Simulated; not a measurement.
```
CELL_PARAMETERS angstrom
      4.24647     0.00000     0.00000
     -2.12323     3.67755     0.00000
      0.00000     0.00000    34.52000
ATOMIC_POSITIONS crystal
  I  0.66667 0.33333 0.25200
  Cd 0.00000 0.00000 0.30227
  I  0.33333 0.66667 0.35238
  I  0.66667 0.33333 0.44993
  Cd 0.00000 0.00000 0.50001
  I  0.33333 0.66667 0.55010
  I  0.66667 0.33333 0.64761
  Cd 0.00000 0.00000 0.69772
  I  0.33333 0.66667 0.74798
```

These are PBE+D3(BJ) (plane waves to 420 eV, PAW) values and carry that method's errors. Spin–orbit coupling is left out; PBE gaps are too small against experiment; with elements this heavy it can move edges by tenths of an eV. Its k-point mesh 9×9×1, Fermi–Dirac width 0.01 eV. A dipole correction is on.

Name the layers and their stacking, and give its gap.

3 layers of CdI2, started at parallel, no shift (CdI2 octahedral (1T); facing atoms over hollows or bridges).
The step of the vacuum level across the stack (top less bottom) is 0.00 eV and the PBE gap over the mesh and listed points off it is 2.34 eV, indirect (lowest direct gap 2.51 eV). The valence and conduction edges under the vacuum level of the lower face is 6.25 and 3.91 eV.
